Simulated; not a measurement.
Thickness series in ZnS

Consider ZnS in the zinc blende structure (space group F-43m, No. 216; a = 5.4434 Å). Axes: x, y, z lie along the cube axes.

Free-standing slabs (2 atom(s) a layer) normal to [110] with 15 Å of vacuum; in-plane cell held at bulk.

Calculations: PBE, spin-orbit coupling left out.

Notes on the quantities. excess energy per area of both faces: slab less bulk energy over the cell's area: twice a surface energy.

| case | band gap | excess energy per area of both faces | gap character |
|---|---|---|---|
| base | 2.02 eV | – | – |
| 1 layer | 2.35 eV | – | indirect, U → Γ |
| 2 layers | 2.82 eV | 0.63 J/m² | direct at Γ |
| 3 layers | 2.43 eV | 0.90 J/m² | direct at Γ |
| 4 layers | 2.42 eV | 0.82 J/m² | direct at Γ |
| 5 layers | … | … | direct at Γ |
| 6 layers | 2.30 eV | 0.83 J/m² | direct at Γ |
| 7 layers | 2.26 eV | 0.83 J/m² | direct at Γ |

**Question.** What belongs in the blanks?

**Answer.** 
- 5 layers, band gap: 2.34 eV
- 5 layers, excess energy per area of both faces: 0.84 J/m²

Slab and bulk use different k-meshes, which limits the precision of the excess energy. Whether these cells are dynamically stable was not tested. k-point labels follow each cell's own Brillouin zone.
